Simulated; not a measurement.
Results of BLYP (plane waves, PAW) for AlB2-type AlB2.

Settings: plane-wave cutoff 520 eV, 24×24×18 k mesh (along the axes of the cell as run), Fermi–Dirac smearing 0.05 eV, scalar-relativistic PAW data made under PBE.

Computed points:

| V (Å³/atom) | E − E_lowest (meV/atom) | P (GPa) |
|---|---|---|
| 8.436 | 7.49 | 7.07 |
| 8.612 | 1.81 | 3.35 |
| 8.788 | 0.00 | 0.00 |
| 8.964 | 1.68 | -3.01 |
| 9.140 | 6.50 | -5.73 |

Q: Estimate the bulk modulus from the pressures at 8.612 and 8.964 Å³/atom, and compare it with a fit to all energies.

A: B = −V dP/dV. Between V = 8.612 and 8.964 Å³/atom, dP/dV = (-3.01 − (3.35))/(8.964 − 8.612) = -18.1 GPa per Å³/atom; at the midpoint 8.788 Å³/atom this gives B ≈ 159 GPa. The third-order Birch–Murnaghan fit gives V0 = 8.788 Å³/atom, B0 = 159 GPa, B′ = 4.3, which lies within 1 % of that estimate.

Shape and atoms are relaxed at each volume.

Measured, for comparison: bulk modulus 170 ± 1 GPa (300 K, not corrected to a static lattice, Al-deficient sample, Al0.89B2; as tabulated in Loa et al. (2002), arXiv:cond-mat/0206051). Computed (rounded) less measured: bulk modulus -6 %.

Note: the bulk modulus comes from volumes at which shape and atoms were relaxed.

The computed numbers hold no vibrational or temperature effects.

The program is a code for electronic structure.
